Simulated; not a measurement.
# Effect of uniaxial strain ε_zz = +1.00 % on RbBr

Take RbBr in the rock salt structure (space group Fm-3m, No. 225; a = 7.018 Å) as the base. Axes: x, y, z lie along the cube axes.

Perturbation: uniaxial strain ε_zz = +1.00 %, all other strain components held at zero, atoms relaxed at fixed cell.

The values are results of PBE, without spin-orbit coupling, not measurements. Γ-centred 8×8×8 mesh, Fermi–Dirac width 0.05 eV.

The volume per atom increases by 0.43 Å³ to 43.63 Å³ and the space group goes from Fm-3m (No. 225) to I4/mmm (No. 139). The shortest interatomic distance remains 3.509 Å and the energy increases by 0.3 meV/atom. The pressure (mean of the normal stresses, compression positive) goes from zero to -0.11 GPa and the band gap falls by 0.03 eV, from 4.19 eV to 4.16 eV. The gap character stays direct at Γ and the electron mass remains 0.39 mₑ (at Γ). The valence-band top at Γ (three highest levels, from the VBM) becomes 0.00, 0.00, -0.01 eV (base: 0.00, 0.00, 0.00 eV) and the stress (xx, yy, zz, yz, xz, xy; compression positive) is (-0.04, -0.04, -0.25, 0.00, 0.00, 0.00) GPa.

Final structure:

```yaml
crystal:
  lattice:
    - [0.00000, 3.50886, 3.54395]
    - [3.50886, 0.00000, 3.54395]
    - [3.50886, 3.50886, 0.00000]
  atoms:
    - { symbol: Rb, position: [0.00000, 0.00000, 0.00000] }
    - { symbol: Br, position: [0.50000, 0.50000, 0.50000] }
```

Effective masses come from finite differences of ±0.01 Å⁻¹. Stability against distortions was not tested. k-point labels follow each cell's own Brillouin zone.
